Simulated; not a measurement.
Starting structure for Sc on the 1x1 (100) surface of rock-salt TiC (cut with top plane C + Ti), one in a 2x1 cell, started at the site 'top C'.

Host crystal: rock-salt TiC, a metal or without a clear band gap (PBE).

```
CELL_PARAMETERS angstrom
      6.12783     0.00000     0.00000
      0.00000     3.06391     0.00000
      0.00000     0.00000    25.50000
ATOMIC_POSITIONS crystal
  C  0.00000 0.00000 0.37102
  C  0.50000 0.00000 0.37102
  Ti 0.25000 0.50000 0.37574
  Ti 0.75000 0.50000 0.37574
  C  0.25000 0.50000 0.45751
  C  0.75000 0.50000 0.45751
  Ti 0.00000 0.00000 0.45820
  Ti 0.50000 0.00000 0.45820
  C  0.00000 0.00000 0.54249
  C  0.50000 0.00000 0.54249
  Ti 0.25000 0.50000 0.54180
  Ti 0.75000 0.50000 0.54180
  C  0.25000 0.50000 0.62898
  C  0.75000 0.50000 0.62898
  Ti 0.00000 0.00000 0.62426
  Ti 0.50000 0.00000 0.62426
  Sc 0.25000 0.50000 0.72781
```

These are PBE (plane waves to 420 eV, PAW) values and carry that method's errors.

Slab: 17 atoms, 6.6 Å thick at the start under the adsorbate (thin: gaps and levels are the slab's own); k 5x10x1, smearing 0.1 eV, dipole-corrected; 8 atoms held, the rest relaxed; start symmetry kept, larger cells not searched; no spin, no spin-orbit, no U, no dispersion correction. Held atoms (counted from 1): 1, 2, 3, 4, 5, 6, 7, 8.

Question: Which atoms move most when this structure relaxes, how far, and what energy is gained?

Answer: the energy falls by 0.50 eV. At the end it is bonded to C + 4 Ti. In PBE this state lies 0.05 eV over the lowest of the starts that converged ('hollow C-C-Ti-Ti'). Moves over a fifth of the largest (Å, atoms counted from 1):

```json
[
 {"atom": "Sc17", "Δx": "0.00", "Δy": "0.00", "Δz": "-0.37"}
]
```

Path of the relaxation:

| step | E − E_final (eV) | largest force component (eV/Å) |
|---|---|---|
| 1 | 0.504 | 1.694 |
| 2 | 0.140 | 1.211 |
| 3 | 0.025 | 0.750 |
| 4 | 0.002 | 0.092 |
| 5 | 0.000 | 0.057 |
| 6 | 0.000 | 0.004 |
